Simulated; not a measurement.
W2C with two functionals, two layers a cell, second turned by 180° and shifted by a/√3 one way, start P6_3mc

The reference is W2C (space group P-3m1, No. 164; a = 3.035 Å, c = 4.656 Å).

(Cell as relaxed with PBE-D3(BJ).)

Levels (PAW): PBE-D3(BJ) (420 eV, spin-orbit coupling left out); r2SCAN+rVV10 (500 eV, no spin-orbit coupling).

Each level relaxes its own structure.

```csv
base,PBE-D3(BJ),r2SCAN+rVV10
volume per atom,12.38 Å³,12.41 Å³
lattice parameter a,3.035 Å,3.042 Å
band gap,zero,zero
```

One thing is altered: the layers are restacked (two layers a cell, second turned by 180° and shifted by a/√3 one way, start P6_3mc; a/√3 is a third of the long diagonal of a hexagonal layer's cell, and shifts in brackets are in units of the in-plane vectors) and relaxed.

```json
[
 {"quantity": "energy relative to the base (σ→0) (to 0.01 eV only: unlike meshes or grids)", "PBE-D3(BJ)": "-0.01 eV/atom", "r2SCAN+rVV10": "0.00 eV/atom"},
 {"quantity": "shortest interatomic distance", "PBE-D3(BJ)": "2.119 Å", "r2SCAN+rVV10": "2.121 Å"},
 {"quantity": "band gap", "PBE-D3(BJ)": "zero", "r2SCAN+rVV10": "zero"}
]
```

PBE-D3(BJ)'s shortest interatomic distance lies 0.0027 Å below r2SCAN+rVV10's (0.1 %); the two agree on the band gap. Neither level is exact; r2SCAN+rVV10 is the comparison here, not a measurement.

Whether these cells are dynamically stable was not tested. All final runs are without spin polarisation.
